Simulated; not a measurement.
# YNbN3 with two functionals, pressure −1 GPa

Base system: YNbN$_{3}$ (hypothetical crystal, its elements put on the sites of a known structure type; space group R3c, No. 161; a = 5.631 Å, c = 14.307 Å (hexagonal axes); weakly magnetic (sensitive to the mesh)).

(Cell as relaxed with PBE.)

Levels (PAW): PBE (420 eV, no spin-orbit coupling); PBEsol (420 eV, no SOC).

Each level relaxes its own structure.

```tsv
base	PBE	PBEsol
volume per atom	13.10 Å³	12.65 Å³
lattice parameter a	563.1 pm	558.6 pm
band gap	zero	zero
largest site moment	0.26 μB	0.25 μB
```

The change: hydrostatic tension (pressure −1 GPa).

| quantity | PBE | PBEsol |
|---|---|---|
| volume per atom | 13.19 Å³ | … |
| c/a ratio | 2.548 | … |
| band gap | zero | … |

Problem. What does PBEsol give?

Solution. 
- volume per atom, PBEsol: 12.73 Å³
- c/a ratio, PBEsol: 2.521
- band gap, PBEsol: zero

PBE's volume per atom lies 0.46 Å³ above PBEsol's (3.6 %); PBE's c/a ratio lies 0.027 above PBEsol's; the two agree on the band gap. Neither level is exact; PBEsol is the comparison here, not a measurement.

Other magnetic orders were not ruled out. Load acts through the strain it causes; cell and atoms are relaxed under it. Stability against distortions was not tested.
